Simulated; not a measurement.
**WS2, response to strain**

The reference is WS2 in the 2H-MoS2 type structure (space group P6_3/mmc, No. 194; a = 3.1148 Å, c = 11.7731 Å; layered, stacked along the Cartesian z axis). Axes: x lies along a and z along c of the hexagonal cell.

Strains are applied to the cell and any free atomic positions relax; under stress the whole cell relaxes.

Method: PBEsol-D3(BJ), spin-orbit coupling left out.

Notes on the quantities. energy relative to the base: free energy F.

```json
[
 {"change": "base", "electron mass": "0.39 mₑ along c, 0.46 mₑ across (off the special points)", "band gap": "0.65 eV", "volume per atom": "16.49 Å³", "gap character": "–", "energy relative to the base": "0 meV/atom"},
 {"change": "isotropic strain +1.04 %", "electron mass": "0.42 mₑ along c, 0.51 mₑ across (off the special points)", "band gap": "?", "volume per atom": "17.01 Å³", "gap character": "–", "energy relative to the base": "?"},
 {"change": "uniaxial strain ε_xx = +0.34 %", "electron mass": "0.39 mₑ along z, 0.48 mₑ across (off the special points)", "band gap": "0.66 eV", "volume per atom": "16.54 Å³", "gap character": "indirect, Γ → k = (0.167, 0.167, 0) in the run's primitive reciprocal basis", "energy relative to the base": "+0.2 meV/atom"},
 {"change": "uniaxial strain ε_xx = +1.05 %", "electron mass": "0.40 mₑ along z, 0.49 mₑ across (off the special points)", "band gap": "0.67 eV", "volume per atom": "16.66 Å³", "gap character": "indirect, Γ → k = (0.167, 0.167, 0) in the run's primitive reciprocal basis", "energy relative to the base": "+1.5 meV/atom"},
 {"change": "tensor shear ε_yz = −0.90 %", "electron mass": "0.39 mₑ along z, 0.46 mₑ across (off the special points)", "band gap": "0.65 eV", "volume per atom": "16.49 Å³", "gap character": "indirect, Γ → Γ–C (56 % along)", "energy relative to the base": "+0.6 meV/atom"},
 {"change": "uniaxial stress, 5 GPa compression along x", "electron mass": "0.43 mₑ along x, 0.46 mₑ along y, 0.38 mₑ along z (off the special points)", "band gap": "0.64 eV", "volume per atom": "16.29 Å³", "gap character": "indirect, Γ → Σ₀–Γ (44 % along)", "energy relative to the base": "+4.4 meV/atom"},
 {"change": "tensor shear ε_yz = +2.16 %", "electron mass": "0.45 mₑ along x, 0.48 mₑ along y, 0.38 mₑ along z (off the special points)", "band gap": "0.64 eV", "volume per atom": "16.48 Å³", "gap character": "indirect, Γ → Γ–C (56 % along)", "energy relative to the base": "+3.2 meV/atom"},
 {"change": "tensor shear ε_xz = +0.73 %", "electron mass": "0.38 mₑ along z, 0.48 mₑ across (off the special points)", "band gap": "0.66 eV", "volume per atom": "16.49 Å³", "gap character": "indirect, Γ → k = (0.167, 0.167, 0) in the run's primitive reciprocal basis", "energy relative to the base": "+0.4 meV/atom"},
 {"change": "uniaxial stress, 2 GPa compression along x", "electron mass": "0.44 mₑ along x, 0.47 mₑ along y, 0.38 mₑ along z (off the special points)", "band gap": "0.65 eV", "volume per atom": "16.40 Å³", "gap character": "indirect, Γ → Σ₀–Γ (44 % along)", "energy relative to the base": "+0.7 meV/atom"}
]
```

### Question
Some entries are withheld; estimate them.

### Answer

- isotropic strain +1.04 %, band gap: 0.74 eV
- isotropic strain +1.04 %, energy relative to the base: +4.5 meV/atom

With W present, leaving out spin-orbit coupling can change the band edges. Effective masses come from finite differences of ±0.01 Å⁻¹. Stability under load was not tested beyond the relaxation. k-point labels follow each cell's own Brillouin zone. Band edges are the extreme levels among the sampled k-points (a 12 × 12 × 3 mesh and lines between special points), which differ from cell to cell, so small moves of the conduction minimum, small changes of the electron masses (taken at that sampled minimum) and gap changes of about 0.01 eV can come from the sampling alone.
